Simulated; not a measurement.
Results of HSE06 (PAW) for AlOOH (Pmn2₁, No. 31, 8 atoms in the cell; start mp-23807; the high-pressure phase δ-AlOOH; diaspore and boehmite have other space groups).

Run with plane-wave cutoff 500 eV, 8×6×6 k mesh (along the axes of the cell as run), gaussian smearing 0.02 eV, scalar-relativistic PAW data made under PBE.

Cell (relaxed with PBEsol):

Space group Pmn2₁ (No. 31); a = 2.841 Å, b = 4.198 Å, c = 4.709 Å, α = 90.00°, β = 90.00°, γ = 90.00°

| atom | site | symmetry | x | y | z |
|---|---|---|---|---|---|
| Al | 2a | m.. | 0.5000 | 0.2689 | 0.4924 |
| H | 2a | m.. | 0.0000 | 0.7895 | 0.4796 |
| O | 2a | m.. | 0.5000 | 0.4942 | 0.1463 |
| O | 2a | m.. | 0.0000 | 0.9956 | 0.3471 |

Q: Give the computed band gap.

A: 
- band gap: 7.92 eV (on the SCF k mesh)

Note: cell and atoms aren't relaxed at this level (pressure -3.1 GPa).

Static lattice: no zero-point or thermal effects.

The start named mp-… is a Materials Project structure.

The program is a first-principles code.
